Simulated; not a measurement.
Run on CaMg7 (P-6m2, 8 atoms in the cell): zone-centre phonon calculation.

Computed with LDA (PW92), PAW files made with PBE (plane waves).

```yaml
crystal:
  lattice:
    - [6.78999, 0.00000, 0.00000]
    - [-3.39500, 5.88030, 0.00000]
    - [0.00000, 0.00000, 5.37007]
  atoms:
    - { symbol: Ca, position: [0.00000, 0.00000, 0.50000] }
    - { symbol: Mg, position: [0.00463, 0.50231, 0.50000] }
    - { symbol: Mg, position: [0.49768, 0.99537, 0.50000] }
    - { symbol: Mg, position: [0.49768, 0.50231, 0.50000] }
    - { symbol: Mg, position: [0.17020, 0.34040, 0.00000] }
    - { symbol: Mg, position: [0.17020, 0.82980, 0.00000] }
    - { symbol: Mg, position: [0.65960, 0.82980, 0.00000] }
    - { symbol: Mg, position: [0.66667, 0.33333, 0.00000] }
```

Reference input (self-consistent single point, DFT, PBEsol, plane waves, PAW files made with PBE): basis.ecutwfc = 420 eV; kpoints.mp_grid.grid = 4 4 5; hamiltonian.xc = pbesol; hamiltonian.pseudopotentials = {kind: paw} (the program's default PAW files); scf.occupations.method = fermi_dirac; scf.occupations.width = 0.1 eV. This run's input differs from it in these lines:

Input:
```diff
@@ -19,3 +19,3 @@
 hamiltonian:
-  xc: pbesol
+  xc: lda
   pseudopotentials: { paw: { folder: ./paw }, kind: paw }
@@ -23,6 +23,4 @@
   occupations: { method: fermi_dirac, width: 0.1 eV }
-output:
-  forces: true
-  eigenvalues: true
-  stress: true
+phonons:
+  method: dfpt
```

Log, with long lists cut:

```
SCF iter   1: F=—  HF=-15084.863467 eV  |F-HF|=—  |Δ(HF+E_count)|=         —  Δρ=2.56e-2  dr2=5.78e0  ethr=3.10e-3  ⟨swp⟩=11.1  Hψ=6782  notcnv=0
all-band conjugate gradients solve this SCF's bands
preconditioner: auto → Kerker (q_TF=auto, 2.315 Å⁻¹)
SCF iter   2: F=—  HF=-15083.955121 eV  |F-HF|=—  |Δ(HF+E_count)|=   9.08e-1  Δρ=1.16e-2  dr2=1.14e0  ethr=3.10e-3  ⟨swp⟩=3.2  Hψ=2377  notcnv=0
   [... lines left out ...]
SCF iter   9: F=—  HF=-15083.656806 eV  |F-HF|=—  |Δ(HF+E_count)|=   2.21e-9  Δρ=7.24e-7  dr2=2.24e-9  ethr=3.76e-11  ⟨swp⟩=2.0  Hψ=1677  notcnv=0
SCF iter  10: F=—  HF=-15083.656806 eV  |F-HF|=—  |Δ(HF+E_count)|=  5.18e-10  Δρ=2.85e-7  dr2=2.73e-10  ethr=2.80e-12  ⟨swp⟩=2.0  Hψ=2638  notcnv=0
SCF iter  11: F=—  HF=-15083.656806 eV  |F-HF|=—  |Δ(HF+E_count)|=  1.13e-10  Δρ=7.78e-8  dr2=2.29e-11  ethr=1.00e-12  ⟨swp⟩=2.3  Hψ=2454  notcnv=0
SCF iter  12: F=-15083.656806 eV  HF=-15083.656806 eV  |F-HF|=1.82e-12  |Δ(HF+E_count)|=  1.09e-11  Δρ=1.78e-8  dr2=9.36e-13  ethr=1.00e-12  ⟨swp⟩=7.7  Hψ=6420  notcnv=0
SCF 1 converged in 12 iterations: F = -15083.656806 eV  dr2 = 9.36e-13
DFPT response loops at Γ: preconditioner auto → Kerker (q_TF=auto, 2.315 Å⁻¹) (partly filled bands, converged f_vac=0.000) …
Free energy (F): -15083.656806 eV
Internal energy: -15083.538377 eV  (E = F + TS)
E sigma→0 (E₀):  -15083.597592 eV
Entropy (-TS):   -0.118429 eV (-14.804 meV/atom)
Fermi energy:    4.743225 eV
--- Phonons (Γ-DFPT): 9 representative perturbations + reference, on 30 of 80 k-points (Σ response iterations 29) ---
  k mesh reduced under 2 symmetry operations, with k and −k counted as one. Each operation leaves every solved displacement unchanged or reverses it
  ASR residual: 2.179e-4 → 0.000e0 eV/Å²; symmetrization residual: 1.413e-5 eV/Å²
  ASR residual per site (eV/Å²): 2.18e-4 4.18e-5 4.18e-5 4.18e-5 2.60e-5 2.20e-5 2.20e-5 1.69e-5
  Γ frequencies (cm⁻¹): 0.00 0.00 0.00 66.97 66.97 98.37 102.45 103.60 103.60 117.02 117.02 137.65 137.65 145.81 150.34 150.34 156.59 158.24 164.99 165.24 165.24 194.33 194.33 196.94
  non-analytic LO–TO correction: not included (Born effective charges unavailable; polar crystals: no LO–TO splitting at Γ)
```

The run converged in 12 iterations. 

Summary of the result:
```
Item                                                                                                                                                             Result
--------------------------------------------------------  -------------------------------------------------------------------------------------------------------------
Free energy E − TS (on the zero of these files)                                                                                                          -15083.6568 eV
Fermi level (on the code's own zero)                                                                                                                            4.74 eV
Zone-centre frequencies (cm⁻¹; negative means imaginary)  0, 0, 0, 67, 67, 98, 102, 104, 104, 117, 117, 138, 138, 146, 150, 150, 157, 158, 165, 165, 165, 194, 194, 197
```

The starting cell comes from a database of computed structures (which also holds hypothetical and non-ambient phases and stackings), without a prior relaxation at this level. Its lattice was rescaled by a random factor within 2.5 % of one.

Cost on one core of a shared machine: roughly 3 min.
